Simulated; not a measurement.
Take TiC in the rock salt structure (space group Fm-3m, No. 225; a = 4.333 Å; relaxed with 0.1 eV smearing) as the base. Axes: x, y, z lie along the cube axes.

The values are results of DFT with PBE, PAW potentials and a 420 eV plane-wave cutoff, spin-orbit coupling left out, earlier PAW set, not measurements.

For the base:

```
Quantity                        Result
-----------------------------  -------
Shortest interatomic distance  2.166 Å
```

Now apply this change: a pure shear with ε_xy = ε_yx = -0.0049, atoms relaxed at fixed cell.

Task: Estimate the effect on the energy relative to the base.

Result: The energy goes up by 0.5 meV/atom.

Task: Estimate the effect on the stress.

Result: The stress (xx, yy, zz, yz, xz, xy; compression positive) amounts to (0.0, 0.0, 0.0, 0.0, 0.0, 1.7) GPa.

Task: How does this affect the shortest interatomic distance?

Result: The shortest interatomic distance remains 2.166 Å.

The cells carry an imposed strain or load. Whether these cells are dynamically stable was not tested. The final runs are not spin-polarised.
